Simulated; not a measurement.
CaF₂ (Fm-3m), PBEsol, rigid bands: N_v = 5.07e20 cm⁻³ at 300 K and a hole conductivity mass of 2.03 mₑ.

Q: For 1e16 holes per cm³ at 300 K, place the Fermi level, estimate the Seebeck coefficient of a parabolic band with constant τ, and give mobility and conductivity for τ = 10 fs.

A: The level lies k_BT ln(N_v/p) = 0.280 eV above the valence-band maximum. S ≈ +(k_B/e)[ln(N_v/p) + 5/2] = 1149 μV/K, against 1146 μV/K from the full bands (mean over directions). μ = eτ/m = 8.66 cm²/(V·s) and σ = peμ = 0.0139 S/cm. τ is assumed, not computed.

Band transport and this doping are assumed; polarons and phonon drag are left out. Spin-orbit coupling is left out; where it splits the top of the valence band, N_v and the p-type Seebeck coefficient come out somewhat high without it.
